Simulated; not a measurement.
A structure of (CdSe)6/(NaCl)6 rock salt (001) superlattice on CdSe (CdSe held in this type, which need not be the stable form) off equilibrium:

```
CELL_PARAMETERS angstrom
      4.05606     0.00000     0.00000
      0.00000     4.05606     0.00000
      0.00000     0.00000    34.17973
ATOMIC_POSITIONS crystal
  Cd 0.00000 0.00000 0.00000
  Se 0.50000 0.50000 0.00000
  Cd 0.50000 0.50000 0.08395
  Se 0.00000 0.00000 0.08395
  Cd 0.00000 0.00000 0.16791
  Se 0.50000 0.50000 0.16791
  Cd 0.50000 0.50000 0.25186
  Se 0.00000 0.00000 0.25186
  Cd 0.00000 0.00000 0.33582
  Se 0.50000 0.50000 0.33582
  Cd 0.50000 0.50000 0.41977
  Se 0.00000 0.00000 0.41977
  Na 0.00000 0.00000 0.50310
  Cl 0.50000 0.50000 0.50310
  Na 0.50000 0.50000 0.58582
  Cl 0.00000 0.00000 0.58582
  Na 0.00000 0.00000 0.66853
  Cl 0.50000 0.50000 0.66853
  Na 0.50000 0.50000 0.75124
  Cl 0.00000 0.00000 0.75124
  Na 0.00000 0.00000 0.83395
  Cl 0.50000 0.50000 0.83395
  Na 0.50000 0.50000 0.91667
  Cl 0.00000 0.00000 0.91667
```

All values below come from PBE (plane waves to 420 eV, PAW). Scalar-relativistic, without spin–orbit coupling. Its k-point mesh 8×8×1, Fermi–Dirac width 0.01 eV.

Question: What forces act on the atoms (eV/Å, in the order given), and what is the pressure?

Answer: 
```
atom     Fx     Fy      Fz
----  -----  -----  ------
Cd1   0.000  0.000   0.231
Se2   0.000  0.000   0.207
Cd3   0.000  0.000  -0.115
Se4   0.000  0.000   0.001
Cd5   0.000  0.000  -0.003
Se6   0.000  0.000  -0.014
Cd7   0.000  0.000   0.003
Se8   0.000  0.000   0.014
Cd9   0.000  0.000   0.115
Se10  0.000  0.000  -0.001
Cd11  0.000  0.000  -0.231
Se12  0.000  0.000  -0.207
Na13  0.000  0.000   0.129
Cl14  0.000  0.000   0.158
Na15  0.000  0.000   0.017
Cl16  0.000  0.000   0.007
Na17  0.000  0.000   0.000
Cl18  0.000  0.000   0.000
Na19  0.000  0.000   0.000
Cl20  0.000  0.000   0.000
Na21  0.000  0.000  -0.017
Cl22  0.000  0.000  -0.007
Na23  0.000  0.000  -0.129
Cl24  0.000  0.000  -0.158
```

Pressure: -0.07 GPa.
